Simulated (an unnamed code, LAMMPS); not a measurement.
## Crystalline C (diamond), 1728 atoms, one frame of classical dynamics at 1500 K, cell scaled from the potential's lattice parameter to the PBE one and held

Cell 21.43 × 21.43 × 21.43 Å, C1728, 1728 atoms. Prepared with Erhart-Albe potential (SiC_Erhart-Albe.tersoff) (LAMMPS): 30 ps at 1500 K at fixed volume, last frame. 

Reference forces: PBE, support functions at accuracy medium on the grid of 420 eV in the unnamed code, root mean square 1.992 eV/Å, about 22 core-hours (a rough figure). Code of the cheap level: LAMMPS. Its potential was made for silicon, carbon and silicon carbide, so diamond is within its intended use.

```tsv
level	force error, rms (eV/Å)	slope of its forces against PBE's
classical potential, Erhart-Albe potential (SiC_Erhart-Albe.tersoff)	(withheld)	1.47
```

**Question.** Some entries are withheld; supply them.

**Answer.** 
- classical potential, Erhart-Albe potential (SiC_Erhart-Albe.tersoff), force error, rms (eV/Å): 1.011
